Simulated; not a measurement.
## CdSe: strain along the normal

CdSe (zinc blende, F-43m, 29.739 Å³/atom at rest) under an equal strain ε in the (001) plane with the normal axis free, as in a coherent film. PBE in a plane-wave DFT program (PAW, default set), 420 eV, 9×9×9 Γ-centred mesh, Fermi-Dirac smearing 0.05 eV; ions are relaxed within the symmetry of each cell.

Here s stands for strain and y for normal strain.

```csv
strain (%),normal strain (%)
-3.00,?
-1.50,2.02
-1.00,1.35
-0.50,0.67
0.00,0.00
0.50,-0.71
1.00,-1.41
1.50,-2.12
```

Question: Fit y against s with a straight line, and predict the withheld value at s = -3.00.

Answer: Means: s 0, y -0.029. About the means, the sum of products is -9.6600 and the sum of squares of s is 7.0000; the slope is their ratio. Least squares gives y = -0.029 - 1.3800·s. Residuals (row less fit): -0.021, -0.001, 0.009, 0.029, 0.009, -0.001, -0.021; standard error 0.019 (degrees of freedom: 5). The slope, -1.38 ± 0.01, is the elastic response of the normal axis, −2C12/C11 for this plane. At the withheld row, y = -0.029 - 1.3800 × (-3.0) = 4.111%. The calculation gives 4.01%, 0.101% below the prediction (1.6 % of the range of y in the table). The row lies outside the fitted rows, so this is an extrapolation. From the scatter of the fitted rows alone, a prediction at this place has a standard error of 0.030%, so the miss is 3.4 times that.

One order more, fitted to all 13 runs of the series, follows each within 0.01, so the miss is the next term of a smooth law. CdSe stands in this structure, whereas wurtzite is the usual form. Rows are the converged runs of the series near zero and its far end; series whose fitted rows scatter by over a few per cent of the range, as at a crossing or softening among them, aren't shown in this form. Most that stay on the fit to the last digits aren't either.
